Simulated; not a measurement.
For cubic perovskite LaAlO₃ (cubic high-temperature phase), PBE (PAW) gives:

```
Item                             Value
-----------------------------  -------
lattice constant a             3.812 Å
bulk modulus B0                192 GPa
band gap at the measured cell  3.50 eV
```

Problem. What does r²SCAN+SOC (plane waves, PAW) give for the same quantities?

Solution. 
- lattice constant a: 3.787 Å (falls by 0.7 %)
- bulk modulus: 212 GPa (grows by 10 %)
- band gap at the measured cell: 3.97 eV (goes up by 0.47 eV)

For comparison: bulk modulus 215 ± 4 GPa (measured, room temperature, no zero-point or thermal correction, cubic phase above 14 GPa, extrapolated to zero pressure; as tabulated in Guennou et al. (2011), arXiv:1105.1276).

Changes are worked out from the printed values.

Unless a cell is named, each level is at its own relaxed cell (PBE 11.08, r²SCAN+SOC 10.86 Å³/atom).

Levels without +SOC have no spin–orbit coupling; where heavier elements are present it shifts gaps, mostly down, and can invert bands. Density-functional gaps are differences of (generalised) Kohn–Sham levels.

Caveats: the relaxation could not lower the start's symmetry, so the cell can be a saddle point above a distorted one (PBE, r²SCAN+SOC). The program's density-functional and Hartree–Fock values are scalar-relativistic unless marked +SOC, with PAW data made under PBE.
